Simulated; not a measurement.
Consider the strain energy of CuI, cell A over cell B. The value is E(A) − E(B), in meV per atom.

A: CuI (wurtzite, P6₃mc), 4 atoms in the cell, strained: lattice held at the given values; this is a cell whose start was taken from, or built on, an entry of a structure database, and that this text hasn't matched to a measured one; spin state with PBE: run without spin, k-point mesh 8×8×4 on the run's own vectors.
```
CELL_PARAMETERS angstrom
      4.07395     0.00000     0.00000
     -2.03698     3.52815     0.00000
      0.00000     0.00000     7.12813
ATOMIC_POSITIONS crystal
  Cu 0.66667 0.33333 0.86634
  Cu 0.33333 0.66667 0.36634
  I  0.66667 0.33333 0.50866
  I  0.33333 0.66667 0.00866
```

B: CuI (wurtzite, P6₃mc), 4 atoms in the cell, strained: lattice held at the given values; this is a cell whose start was taken from, or built on, an entry of a structure database, and that this text hasn't matched to a measured one; spin state with PBE: run without spin, k-point mesh 8×8×4 on the run's own vectors.
```xyz
4
Lattice="4.2437 0.0000 0.0000 -2.1218 3.6752 0.0000 0.0000 0.0000 6.9884" Properties=species:S:1:pos:R:3 pbc="T T T"
Cu     2.1218     1.2251     6.1061
Cu     0.0000     2.4501     2.6119
I      2.1218     1.2251     3.5029
I      0.0000     2.4501     0.0088
```

All numbers come from an electronic-structure code, plane waves with PAW, its PAW set soft_1, cutoff 420 eV, 500 eV for r2SCAN. The structures are at rest with PBE, within the held lattices; other levels are single points on them. HSE06 runs on coarser k-point meshes, mended by the PBE difference between the two meshes. Neutral cells; Fermi-Dirac smearing of at most 0.05 eV in the solids, energies taken to zero width. The lattices are those relaxed with PBE or held as stated, so at other levels the solids can be strained, which adds to the spread. A dispersion term (D3(BJ), or D4 for r2SCAN) was computed beside these levels and is taken off wherever the name lacks it. Space groups of crystals are read within 0.01 Å. No zero-point or thermal terms. Spin-orbit coupling is left out. The d electrons get no Hubbard U.

Levels: PBE, PBE+D3(BJ), LDA, RPBE, r2SCAN, HSE06.

Question: Do the levels agree on which is lower?

Answer: CuI (wurtzite, P6₃mc) (B): PBE (37), PBE+D3(BJ) (11), RPBE (58), r2SCAN (24), HSE06 (38); CuI (wurtzite, P6₃mc) (A): LDA (-13) (values in meV/atom; within 2 meV/atom of zero counts as too close to call). The levels shown span 71 meV/atom, from LDA (-13) to RPBE (58). They disagree on the sign.
